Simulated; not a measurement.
Se under a change: x(Te) = 0.5, 6 atoms, P1

The reference is Se (space group P3_121, No. 152; a = 4.5345 Å, c = 5.0415 Å; made of chains).

The other end (x = 1) is Te (space group P3_121, No. 152; made of chains): 35.12 Å³/atom, gap 0.23 eV.

One thing is altered: Te replaces 50.0 % of the Se, ordered in a cell of 6 atoms (starting symmetry P1) and fully relaxed.

Level of theory: PBE, PAW, cutoff 420 eV, no spin-orbit coupling. k-mesh 8×6×5 (Γ-centred); smearing 0.05 eV (Fermi–Dirac), for the changed cell.

The volume per atom rises by 1.42 Å³ (29.92 Å³ → 31.34 Å³) and the shortest interatomic distance rises by 0.061 Å (2.400 Å → 2.461 Å). The band gap shrinks by 0.45 eV, from 1.04 eV to 0.59 eV and the gap character (in this cell's own zone, which can be folded) comes out as indirect, k = (1/4, -1/2, 0) in the run's primitive reciprocal basis → Y. The mixing energy amounts to -6 meV/atom and the bowing parameter b of this ordering, from Eg = [1−x] Eg[0] + x Eg[1] − b x [1−x], is 0.2 eV.

Final structure:

```xyz
6
Lattice="4.4471 0.0000 0.0000 0.1452 5.5140 0.0000 0.3535 0.0360 7.6685" Properties=species:S:1:pos:R:3 pbc="T T T"
Se     1.4364     4.6502     7.5868
Te     3.7668     4.6458     3.7926
Se     4.2358     0.8944     6.7465
Se     1.9199     0.9722     2.9008
Te     1.9425     2.7384     4.8662
Te     3.9361     2.7671     0.9469
```

Each cell is one ordered arrangement of few atoms, which overstates ordering effects compared with a random alloy. With Te present, leaving out spin-orbit coupling can change the band edges. Whether these cells are dynamically stable was not tested. No dispersion term is included, though the crystal is made of layers, chains or molecules, so its spacings can come out too wide. A zero or small gap of Te can be the functional's error rather than a property of the material. k-point labels follow each cell's own Brillouin zone.
